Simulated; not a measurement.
Seebeck coefficient (μV/K, mean over directions) of p-type BN (P6_3mc) against carrier density, the program with PBE, rigid bands. Computed gap 5.19 eV; densities at which minority carriers matter at this gap, or further valleys turn the trend, are left out. Conductivity mass 0.94 mₑ (harmonic mean over directions), N_v = 4.8e19 cm⁻³ at 300 K.

```tsv
hole density	300 K	500 K
1e16 cm⁻³	946	1012
1e17 cm⁻³	748	813
1e18 cm⁻³	549	(withheld)
3e18 cm⁻³	455	520
1e19 cm⁻³	352	417
3e19 cm⁻³	261	324
1e20 cm⁻³	167	225
3e20 cm⁻³	(withheld)	143
1e21 cm⁻³	(withheld)	78
```

Fill in the missing entries.


- 1e18 cm⁻³, 500 K: 615
- 3e20 cm⁻³, 300 K: 95
- 1e21 cm⁻³, 300 K: 47

Rigid bands with a gap fixed in temperature, one relaxation time for all states, no polarons or phonon drag, and whether or not such doping can be reached. Spin-orbit coupling is left out. Geometry: cell and atoms relaxed with PBEsol.
